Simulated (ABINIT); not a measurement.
ABINIT run on PbTe (I4mm, 2 atoms in the cell): self-consistent single point.

Computed with PBE, PAW (JTH v2.0 PBE PAW) (plane waves; ABINIT).

```yaml
crystal:
  lattice:
    - [0.00000, 3.22031, 3.22031]
    - [3.22031, 0.00000, 3.22031]
    - [3.22031, 3.22031, 0.00000]
  atoms:
    - { symbol: Te, position: [0.50776, 0.50776, 0.49224] }
    - { symbol: Pb, position: [0.00000, 0.00000, 0.00000] }
```

Reference input (self-consistent single point, DFT, PBE, plane waves, PAW (JTH v2.0 PBE PAW)): pseudos = [Te.GGA_PBE-JTH.xml, Pb.GGA_PBE-JTH.xml]; ecut = 20 Ha; pawecutdg = 40 Ha; occopt = 3; tsmear = 0.05 eV; ngkpt = 3 3 3; nshiftk = 1; shiftk = 0 0 0; potentials = JTH v2.0 PBE PAW; nband = 15; kptopt = 1; nstep = 100. This run's input differs from it in these lines:

```diff
@@ -15,4 +15,4 @@
          0.0000000000    0.0000000000    0.0000000000
-ecut 20
-pawecutdg 40
+ecut 22
+pawecutdg 44
 occopt 3
```

Output (repeated stretches shortened):

```
--- !BeginCycle
solver: {iscf: 17, nstep: 100, nline: 4, wfoptalg: 10, }
tolerances: {toldfe: 1.00E-09, }
...

     iter   Etot(hartree)      deltaE(h)  residm     nres2
 ETOT  1  -68.643933522328    -6.864E+01 2.030E+00 1.943E+00
 ETOT  2  -69.564004468594    -9.201E-01 1.733E-01 1.810E+00
 ETOT  3  -69.557139803209     6.865E-03 2.238E-02 4.404E-01
 ETOT  4  -69.555582887468     1.557E-03 2.028E-03 6.465E-02
 ETOT  5  -69.555621058920    -3.817E-05 4.876E-03 1.015E-02
   [... 4 lines left out ...]
 ETOT 10  -69.555636868650    -1.437E-08 2.958E-04 1.069E-07
 ETOT 11  -69.555636869961    -1.311E-09 4.934E-04 1.286E-08
 ETOT 12  -69.555636870003    -4.206E-11 3.141E-04 9.642E-10
 ETOT 13  -69.555636870002     9.095E-13 5.763E-04 5.725E-11
 At SCF step   13, etot is converged :
  for the second time, diff in etot=  9.095E-13 < toldfe=  1.000E-09

 Cartesian components of stress tensor (hartree/bohr^3)
  sigma(1 1)= -8.61469000E-05  sigma(3 2)=  0.00000000E+00
  sigma(2 2)= -8.61469000E-05  sigma(3 1)=  0.00000000E+00
  sigma(3 3)= -9.03826466E-05  sigma(2 1)=  0.00000000E+00

 ----iterations are completed or convergence reached----

 reduced coordinates (array xred) for    2 atoms
       0.507763000000      0.507763000000      0.492237000000
       0.000000000000      0.000000000000      0.000000000000
 cartesian forces (eV/Angstrom) at end:
    1     -0.00000000000000    -0.00000000000000    -0.00286958358142
    2      0.00000000000000     0.00000000000000     0.00286958358142
 frms,max,avg= 1.6567549E-03 2.8695836E-03   0.000E+00  0.000E+00  2.628E-04 e/A
   [... lines left out ...]
 Fermi (or HOMO) energy (eV) =  -0.28865   Average Vxc (eV)=  -9.04326
   [... lines left out ...]
'-kT*entropy'       : -3.85589346758942E-10
total_energy        : -6.95556345120651E+01
total_energy_eV     : -1.89270507033367E+03
...

-Cartesian components of stress tensor (GPa)         [Pressure=  2.5761E+00 GPa]
- sigma(1 1)= -2.53452887E+00  sigma(3 2)=  0.00000000E+00
- sigma(2 2)= -2.53452887E+00  sigma(3 1)=  0.00000000E+00
- sigma(3 3)= -2.65914882E+00  sigma(2 1)=  0.00000000E+00

 Calculation completed.
```

The run converged in 13 iterations. 

The starting cell has typed, rounded lattice constants, without a prior relaxation at this level. Its lattice was rescaled by up to half a per cent. One atom was moved a little off its site on purpose. The Γ-centred 3 × 3 × 3 mesh is coarse and misses the L point, where rock-salt PbTe has its band edges, so the small force on the moved atom shouldn't be taken as converged with k-points.

These are the values that this program gave, and no reference: the one-centre exchange-correlation terms come from a truncated expansion.
